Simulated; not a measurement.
Zinc-blende AlN (not the stable wurtzite phase) under load, which lowers its space group to I-4m2, r2SCAN with spin-orbit coupling, rigid bands. Condition of this run: biaxial stress in (001) of -13.5 GPa (compression positive) (the target of the relaxation). Band gap 3.33 eV, N_c = 6.83e18 cm⁻³ and N_v = 2.40e19 cm⁻³ at 300 K, conductivity masses along y (a = (0.00, 2.34, 1.99) Å; b = (2.34, 0.00, 1.99) Å; c = (2.34, 2.34, 0.00) Å) of 0.427 mₑ (electrons) and 1.58 mₑ (holes). Take k_BT = 0.02585 eV.

### Question
A film of it is 8 nm thick, with its normal along the direction named. Estimate the confinement energies in an infinite well.

### Answer
ħ²π²/(2m t²) = 0.376 eV·nm²/(m/mₑ × t²) gives 13.8 meV for electrons and 3.72 meV for holes, so the gap would widen to about 3.35 eV. Finite barriers and nonparabolic bands lower this, and with several valleys or bands the heaviest mass along the normal sets the lowest level, not this average.

### Question
What thermal injection velocity √(2k_BT/πm) limits a ballistic channel along the direction named?

### Answer
8.23e6 cm/s for electrons and 4.28e6 cm/s for holes, a ratio of √(m_h/m_e) = 1.92, for dilute carriers.

### Question
Find the intrinsic carrier density and the intrinsic Fermi level.

### Answer
n_i = √(N_c N_v) exp(−E_g/2k_BT) = 1.28e19 × exp(−64.41) = 1.4e-9 cm⁻³. The level lies (k_BT/2) ln(N_v/N_c) = 16 meV from mid-gap (positive towards the conduction band). Each 0.1 eV added to the gap lowers n_i by a factor of 6.9.

Rigid bands with the computed gap; masses take one relaxation time for all states. Geometry: cell and atoms relaxed with PBEsol.
